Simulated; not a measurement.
Base system: GaSb in the zinc blende structure (space group F-43m, No. 216; a = 6.2134 Å). Axes: x, y, z lie along the cube axes.

Computed with PBE (PAW; 420 eV plane waves; no SOC).

Base values:

The shortest interatomic distance is 2.690 Å.

Now apply this change: a pure shear with ε_xy = ε_yx = 0.0171, atoms relaxed at fixed cell.

Question: What happens to the valley order?

Answer: The valley order (the lowest conduction-band minima on the path, energy above the VBM, named in the base's zone) comes out as Γ 0.04 eV; L along [1-1-1] 0.08 eV; L along [111] 0.37 eV; a point along [001], about 0.9 Å⁻¹ from Γ 0.77 eV.

Question: Predict the new energy relative to the base.

Answer: The energy increases by 4.0 meV/atom.

Question: What happens to the largest internal atomic displacement?

Answer: The largest internal atomic displacement comes out as 0.015 Å.

Question: Predict the new shortest interatomic distance.

Answer: The shortest interatomic distance shrinks by 0.013 Å to 2.677 Å.

With Sb present, leaving out spin-orbit coupling can change the band edges. The cells carry an imposed strain or load. Stability against distortions was not tested. All final runs are without spin polarisation.
